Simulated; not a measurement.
Computed paths: interstitial Zn in zinc-blende AlN, charge state +2

Consider interstitial Zn in zinc-blende AlN, charge state +2. These are PBE, PAW (plane waves to 420 eV) values and carry that method's errors.

64-site cell at the relaxed PBE lattice, the Γ point alone, smearing 0.01 eV, spin-restricted, no finite-size correction. No zero-point or tunnelling terms. The host's phase is taken as given; its stability against other phases was not computed. The charge state is imposed; whether it is stable for some Fermi level was not computed. Sites that were not tried may lie lower.

Barriers: single points on a 2×2×2 k-point mesh shifted by half a step at the bands' geometries. Hop lengths and neighbours are those of the Al atom that moves farthest, not of Zn. One of the two sites run (0.04 eV) was started as a split form and relaxed to Zn on an Al site, with the displaced Al in a neighbouring void. The second route passes the extra Al away from that Zn to the Zn's periodic image, by way of an Al site between the two. Its equal ends and its barrier therefore belong to this small cell, not to an isolated defect, where the Al would be left farther from the Zn.

| Route | Start site over the lowest site run (eV) | Hop (Å) | Forward barrier (eV) | Backward barrier (eV) | Neighbours at the start | Neighbours at the saddle | Saddle order | Forward, on the band's own sampling (eV) |
|---|---|---|---|---|---|---|---|---|
| several atoms move together, Al the farthest | 0.00 | 1.87 | 1.70 | 1.66 | 2 N at 1.84, 2 N at 2.04 Å | 2 N at 1.77, N at 2.27 Å | not checked, on a symmetry element | 1.69 |
| several atoms move together, Al the farthest | 0.04 | 2.15 | 2.60 | 2.60 | 2 N at 1.82, 2 N at 1.87 Å | 2 N at 1.80, 2 N at 1.96 Å | not checked, on a symmetry element | 2.55 |

Paths come from nudged elastic bands with a climbing image. Of the routes that converged and passed our checks, the lowest saddle point lies 1.70 eV above the lowest of the sites run (several atoms move together, Al the farthest); other sites and other routes may lie lower. A band can be held on a symmetry element, so unchecked saddle points there may be too high. A further band (one Zn atom jumps by itself, 3.11 Å) gave 1.82 eV forward on its own sampling, 1.82 eV above the lowest site run, but a shoulder points to a second hump between its images, so it is not taken as a result.
